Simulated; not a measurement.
The reference is BeS in the zinc blende structure (space group F-43m, No. 216).

BeS is modelled in the cubic space group F-43m (No. 216), the zinc blende structure, Pearson symbol cF8. Conventional cell: a = b = c = 4.8686 Å, α = β = γ = 90.00°. S on 4c sees 4 Be at 2.108 Å (tetrahedral). Be on 4a is coordinated by 4 S at 2.108 Å (tetrahedral). (Neighbours: up to the widest gap in distance over summed covalent radii, below 1.35, at either atom; cation-cation and far metal-metal contacts left out.)
(The calculation used a cell of 2 atoms; values per cell refer to that cell.)

The other end (x = 1) is BePd in the zinc blende structure (space group F-43m, No. 216; a hypothetical phase, not in the database extracts checked): 15.23 Å³/atom, gap zero; this end may not be an ambient phase.

The values are results of r2SCAN (PAW; 500 eV plane waves; no SOC), not measurements.

Pd replaces a fraction x of S; each row is one arrangement (x, atoms in the cell, starting space group or random), fully relaxed.

One change was made to it. Results:

```json
[
 {"quantity": "band gap", "base": "3.59 eV", "after": "zero"},
 {"quantity": "volume per atom", "base": "14.42 Å³", "after": "15.28 Å³"}
]
```

### Question
What was done to the base?
A) x(Pd) = 0.5, 4 atoms, P-4m2
B) x(Pd) = 0.75, 8 atoms, I-42m
C) x(Pd) = 0.667, 6 atoms, Imm2

### Answer
B, x(Pd) = 0.75, 8 atoms, I-42m. For comparison, the volume per atom in the other runs: x(Pd) = 0.667, 6 atoms, Imm2 gives 12.72 Å³; x(Pd) = 0.5, 4 atoms, P-4m2 gives 15.15 Å³.

These are small ordered cells, not random alloys; other orderings at the same x differ. Whether these cells are dynamically stable was not tested. The final runs are not spin-polarised. The zero or small gap of Be2PdS can change with the level of theory.
